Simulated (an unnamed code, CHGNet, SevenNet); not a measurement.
# Ni₃Ge (Pm-3m, No. 221; start mp-21008): properties by level of theory

| level (code) | equilibrium lattice constant a (Å) | enthalpy of formation (eV/atom) |
|---|---|---|
| CHGNet 0.3.0 (CHGNet) | 3.568 | -0.307 |
| SevenNet-0 (SevenNet) | 3.566 | -0.280 |
| PBE (unnamed code) | 3.578 | -0.284 |
| PBEsol (unnamed code) | 3.525 | -0.343 |
| PBE-D3(BJ) (unnamed code) | 3.536 | -0.342 |
| PBE-D4 (unnamed code) | 3.540 | -0.342 |

Caveats: the energies of CHGNet 0.3.0 hold corrections fitted to measured formation enthalpies (CHGNet 0.3.0); the relaxation could not lower the start's symmetry, so the cell can be a saddle point above a distorted one (CHGNet 0.3.0, SevenNet-0, PBE, PBEsol, PBE-D3(BJ), PBE-D4). The unnamed code's density-functional and Hartree–Fock values are scalar-relativistic unless marked +SOC, with PAW data made under PBE.

The crystal itself was run without spin with PBE, PBEsol, PBE-D3(BJ), PBE-D4.

The computed numbers hold no vibrational or temperature effects.

A start named mp-… is a Materials Project structure, which can be a computed phase never made.

The unnamed code is a program for electronic structure.
